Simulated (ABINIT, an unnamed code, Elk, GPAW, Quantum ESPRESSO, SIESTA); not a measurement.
Code comparison for MnAgO₂ (C2/m, 4 atoms in the cell)

Self-consistent single point.

```
MnAgO2
1.0
    2.78319    -1.45639     0.00000
    2.78319     1.45639     0.00000
   -1.31685     0.00000     6.23195
Mn Ag O
1 1 2
Direct
  0.50000   0.50000   0.50000
  0.00000   0.00000   0.00000
  0.10099   0.10099   0.33562
  0.89901   0.89901   0.66438
```
Moments meant for the start (each program seeds them in its own way; μB, in the order of the atoms Mn Ag O O): 4.0 0.0 0.0 0.0.

Shared settings, as the unnamed code writes them: kpoints.mp_grid.grid = 7 7 3; scf.occupations.method = fermi_dirac; scf.occupations.width = 0.05 eV. Potentials and cutoffs stand in the table.

| code | model | pressure (GPa) | largest force (eV/Å) | size of the net moment (μB/atom) | cutoff |
|---|---|---|---|---|---|
| GPAW | LDA (Perdew-Wang 92), GPAW PAW datasets LDA (gpaw-data 1.0.1) | – | 0.278 | 0.98 | 950 eV |
| ABINIT | LDA (PW92), PAW (JTH v2.0 LDA PAW) | -10.43 | 0.289 | 0.98 | 30 Ha |
| SIESTA | LDA PW92, numerical atomic orbitals DZP, PseudoDojo LDA standard norm-conserving potentials (rewritten from UPF to PSML) | -9.28 | 0.333 | 0.98 | grid 300 Ry |
| Quantum ESPRESSO | LDA (PZ), GBRV 1.5 ultrasoft (LDA) pseudopotentials | -10.20 | 0.341 | 0.98 | 50 Ry |
| Elk | LDA (PW92), all-electron FP-LAPW, Elk's shipped species files, APW+lo basis with extra local orbitals | – | – | 0.98 | rgkmax 7.5 |
| unnamed code | LDA (PW92), PAW files made with PBE | -10.99 | 0.347 | 0.98 | default |

A dash marks a value that a program does not give, or that is left out as unsure.

On the unnamed code's run: with one magnetic atom in the cell only a parallel order is possible.

The spread over the programs that give each value: pressure within 1.71 GPa; largest force within 0.069 eV/Å; size of the net moment within 0.00 μB/atom.

SIESTA uses small atom-centred bases, whose incompleteness enters pressures, forces and empty levels differently from a plane-wave cutoff. Elk treats all electrons, but the usual bases taken here (sphere radii, linearisation, local orbitals, empty states) were not tested for convergence, so the values are no reference for the others. The unnamed code's pressure is given at a fixed set of plane waves, as the other plane-wave codes print theirs; with its correction for the finite basis it is -10.44 GPa (the shift of 0.55 GPa shows how far the cutoff is from converged). The pressure of GPAW is left out: its cutoff lies under the one at which its stress was checked. The same LDA comes in different parametrisations, which differ slightly. In the pressure, SIESTA (by 1.15) lies more than 1 GPa from the median of the plane-wave programs. In the force vectors, SIESTA (by 0.192) lies more than 0.08 eV/Å from the median of the plane-wave programs.

The starting cell comes from a database of computed structures (which also holds hypothetical and non-ambient phases and stackings), without a prior relaxation at this level. Its lattice was rescaled by a random factor within 2.5 % of one.

Keys are those of the unnamed code.
